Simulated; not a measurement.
A periodic model of amorphous Si24O49Sr:

```
CELL_PARAMETERS angstrom
     10.06883    -0.10210     0.13720
     -0.10210    10.71461    -0.20653
      0.13720    -0.20653    10.40452
ATOMIC_POSITIONS crystal
  Si 0.40903 0.82720 0.90715
  Si 0.69706 0.85487 0.82028
  Si 0.98778 0.78683 0.85621
  Si 0.02262 0.17381 0.56037
  Si 0.81628 0.49938 0.56071
  Si 0.32560 0.77129 0.64140
  Si 0.62214 0.71557 0.56975
  Si 0.06081 0.64303 0.61880
  Si 0.67021 0.39303 0.33722
  Si 0.17446 0.61018 0.26955
  Si 0.89271 0.32224 0.78464
  Si 0.30433 0.06894 0.61198
  Si 0.08710 0.51845 0.85843
  Si 0.31003 0.23945 0.15141
  Si 0.75040 0.15447 0.20609
  Si 0.42566 0.22878 0.40573
  Si 0.66762 0.67463 0.28194
  Si 0.41714 0.71012 0.14633
  Si 0.29826 0.49086 0.03936
  Si 0.67844 0.13695 0.91420
  Si 0.94036 0.78851 0.24127
  Si 0.38238 0.11967 0.88868
  Si 0.16362 0.34508 0.37458
  Si 0.85162 0.03314 0.36584
  O  0.72026 0.10352 0.06089
  O  0.68646 0.82193 0.66608
  O  0.36738 0.36898 0.09698
  O  0.98259 0.86163 0.11886
  O  0.69553 0.06763 0.32676
  O  0.41800 0.11814 0.50796
  O  0.41018 0.17843 0.25243
  O  0.89371 0.88999 0.35946
  O  0.98743 0.21990 0.70785
  O  0.35789 0.81766 0.05753
  O  0.28326 0.15065 0.01929
  O  0.82746 0.41113 0.68315
  O  0.94766 0.58325 0.52355
  O  0.20163 0.70404 0.56487
  O  0.46130 0.70811 0.58512
  O  0.56527 0.74520 0.19164
  O  0.04471 0.29141 0.46560
  O  0.10393 0.52478 0.70276
  O  0.56614 0.79291 0.89222
  O  0.15631 0.09125 0.55840
  O  0.55812 0.31481 0.41775
  O  0.69509 0.00891 0.82910
  O  0.31820 0.14981 0.75100
  O  0.23309 0.46794 0.90023
  O  0.32809 0.92101 0.61899
  O  0.06139 0.70994 0.30083
  O  0.68391 0.57982 0.59672
  O  0.97942 0.40403 0.88933
  O  0.52630 0.18926 0.91205
  O  0.07688 0.90961 0.87178
  O  0.40277 0.97358 0.88198
  O  0.17083 0.53934 0.12726
  O  0.79447 0.41280 0.43082
  O  0.71664 0.30173 0.21441
  O  0.90812 0.12048 0.24004
  O  0.42177 0.58991 0.04349
  O  0.65853 0.74719 0.42194
  O  0.62046 0.52631 0.28865
  O  0.78016 0.24528 0.86607
  O  0.03773 0.65294 0.91843
  O  0.15558 0.49474 0.36653
  O  0.16868 0.26623 0.23134
  O  0.30331 0.32086 0.44213
  O  0.32170 0.75045 0.79825
  O  0.32135 0.68103 0.27195
  O  0.82607 0.80464 0.88890
  O  0.89639 0.09360 0.50361
  O  0.81712 0.68581 0.22380
  O  0.98326 0.74985 0.70047
  Sr 0.04146 0.04695 0.03655
```

Methods: PBE, scalar-relativistic without spin-orbit coupling; r2SCAN, scalar-relativistic without spin-orbit coupling; HSE06, scalar-relativistic without spin-orbit coupling. Neutral PBE cell, which sets geometry, pressure and energy: sampling: a 2×2×2 Γ-centred mesh; Fermi-Dirac width 0.02 eV; no spin polarisation. Exact exchange is cut at the faces of this 10 Å cell, which leaves hybrid gaps a finite-size error.

A CHGNet melt-quench gave the starting glass, which DFT then relaxed. O atoms were pushed apart under 1.9 Å during the dynamics, to hinder bonds among them. The hot cell started wider than the set density and was brought back towards it in steps. It is the lowest in DFT energy of 2 quenches. It is a model cell: composition and starting density were chosen by hand, and all elements were melted together. No dispersion term was used. Its density started from a set value of 2.29 and ended at 2.29 g/cm³. The simulated quench (nominally 400 K/ps over its main leg) is rapid and tends to freeze in more defects than a deposited or slowly cooled glass has. One small periodic cell is one sample of the glass; other quenches scatter about these values. The volume was held where the preparation left it and the shape relaxed.

**Question.** Give the pressure, the energy against reference phases and the spacing of the highest filled and lowest empty levels.

**Answer.** 
The pressure on a 2×2×2 Γ-centred mesh comes out as 1.39 GPa and the largest force and stress component on that mesh (the relaxation ran on the zone centre alone) is 0.02 eV/Å and 1.4 GPa. The energy relative to alpha cristobalite + rock-salt SrO (lowest mix at this level among the phases computed, not always the ambient ones) is 0.080 eV/atom, the level gap on a 2×2×2 Γ-centred mesh (PBE) is 3.72 eV and the level gap at the zone centre (PBE) is 3.71 eV. The level gap at the zone centre (r2SCAN) is 4.31 eV and the level gap at the zone centre (HSE06) comes out as 5.36 eV. The distance between the nearest levels spread over more than a fifth of the atoms or a third of the atoms of their main element (six at least) (PBE, zone centre) is 5.31 eV.

**Question.** At PBE and the zone centre, how localised are the states just below and above the Fermi level (participation number: the atoms over which a state spreads)?

**Answer.** The highest filled state is spread over 2.7 atoms' worth, largest on O54, with weights by element (charge in smoothed Voronoi cells) O 0.94, Si 0.04, Sr 0.02. The lowest empty state is spread over 47.2 atoms' worth, largest on Sr74, with weights by element (charge in smoothed Voronoi cells) O 0.70, Si 0.24, Sr 0.06.

At PBE the levels at the filled edge of the gap are localised (band-tail or defect states), and the nearest spread-out levels lie 5.3 eV apart at the zone centre.

Bonds are counted up to Si-Si 2.60 Å, Si-O 1.90 Å, Si-Sr 3.31 Å, O-O 1.58 Å, O-Sr 3.13 Å, Sr-Sr 4.18 Å. Two cations that share two anions don't count as bonded, nor two that share one unless they lie closer than Si-Si 2.38 Å, Si-Sr 3.22 Å, Sr-Sr 4.07 Å.

Added carriers, by PBE, scalar-relativistic without spin-orbit coupling run with an electronic-structure code on the zone centre alone. Charged cells keep the cell fixed and stand in a uniform background, with no image correction, at a width of 0.01 eV; where the count is odd the moment is locked at 1 μB, unless the neutral cell bore moments. Each starts from the undistorted neutral geometry alone. PBE's self-interaction favours spread-out carriers, so it can miss traps that a hybrid finds.

**Question.** What happens at PBE when the cell takes an extra electron and the atoms relax?

**Answer.** Relaxation lowers the charged cell by 0.05 eV. The largest moves are Sr74 0.12 Å, O25 0.07 Å, O53 0.07 Å, O65 0.07 Å. The level that holds the added charge spreads over 40.4 atoms' worth, most on Sr74 (weight 0.08): a carrier spread over the cell. No bond crosses its cut-off with a change of over 0.15 Å (metal-metal contacts aside). Made neutral again at that geometry, the cell lies +0.08 eV from the neutral start.

**Question.** What happens at PBE when the cell takes a hole and the atoms relax?

**Answer.** Relaxation lowers the charged cell by 0.76 eV. The largest moves are O54 0.58 Å, Sr74 0.35 Å, O73 0.32 Å, Si3 0.27 Å. The level that was emptied spreads over 2.7 atoms' worth, most on O54 (weight 0.49): a localised (trapped) carrier, which neighbours of that atom can share. No bond crosses its cut-off with a change of over 0.15 Å (metal-metal contacts aside). Made neutral again at that geometry, the cell lies +1.38 eV from the neutral start.
